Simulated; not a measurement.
Effect of Sb → Co on Mg3Sb2

Take Mg₃Sb₂ (space group P-3m1, No. 164; a = 4.551 Å, c = 7.180 Å) as the base.

One thing is altered: every Sb is replaced by Co, then cell and atoms are relaxed.

Method: PBEsol, scalar-relativistic without spin-orbit coupling, earlier PAW set. k-mesh 13×13×9 (Γ-centred); smearing 0.05 eV (Fermi–Dirac), for the changed cell.

```yaml
volume_per_atom: 16.79 Å³ (base 25.75 Å³)
density: 3.77 g/cm³ (base 4.08 g/cm³)
lattice_parameter_a: 4.296 Å (base 4.551 Å)
c/a ratio: 1.223 (base 1.578)
space_group: P-3m1 (No. 164) (base P-3m1 (No. 164))
band_gap: zero (base 0.15 eV)
magnetic_state: ferromagnetic (base not spin-polarised)
largest_site_moment: 1.13 μB (base 0.00 μB)
```

The magnetic state is the one reached from the starting moments; the real material's order can differ, and small cells can't hold many antiferromagnetic ones. Spin-orbit coupling, missing from the scalar runs, can matter with Sb. Stability against distortions was not tested. As relaxed here, Mg3Co2 is a hypothetical phase, not in the database extracts checked. Mg3Co2 changed shape or symmetry markedly on relaxing and may have left the parent's structure type. A zero or small gap of Mg3Sb2 can be the functional's error rather than a property of the material.
